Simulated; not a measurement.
The reference is AlN in the wurtzite structure (space group P6_3mc, No. 186; a = 3.1136 Å, c = 4.9832 Å).

Levels (PAW, earlier PAW set): PBEsol (420 eV, no spin-orbit coupling); r2SCAN (500 eV, scalar-relativistic without spin-orbit coupling).

Its gap is 4.10 eV with PBEsol and 4.81 eV with r2SCAN.

Now apply this change: Cl takes the place of N on all its sites, then cell and atoms are relaxed.

With PBEsol the gap becomes 1.66 eV.

Question: If the r2SCAN correction stayed the same, what would the r2SCAN gap be, and what does the r2SCAN run give?

Answer: A rigid correction of +0.71 eV gives 2.37 eV. The r2SCAN run gives 1.87 eV, so the correction itself changes by -0.50 eV.

Single points use the geometry relaxed with PBEsol. No phonon test of stability was made. As relaxed here, AlCl is a hypothetical phase, not in the database extracts checked. AlCl changed shape or symmetry markedly on relaxing and may have left the parent's structure type.
